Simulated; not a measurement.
# Spinel Ni2SiO4 (high-pressure phase)

Method: PBEsol (plane waves, PAW).

Run with plane-wave cutoff 500 eV, 8×8×8 k mesh, gaussian smearing 0.02 eV, spin-polarised start, scalar-relativistic PAW data made under PBE.

Cell: relaxed at this level.

```
Item                                              Result
---------------------------  ---------------------------
equilibrium volume per atom                 9.21 Å³/atom
lattice parameter a                              8.019 Å
band gap                     0.84 eV (on the SCF k mesh)
```

Note: the magnetic order (ferromagnetic, all Ni moments parallel) was assumed, not searched for or taken from measurement; the relaxation could not lower the start's symmetry, so the cell can be a saddle point above a distorted one; a magnet's gap depends somewhat on the PAW data.

The computed numbers hold no vibrational or temperature effects.
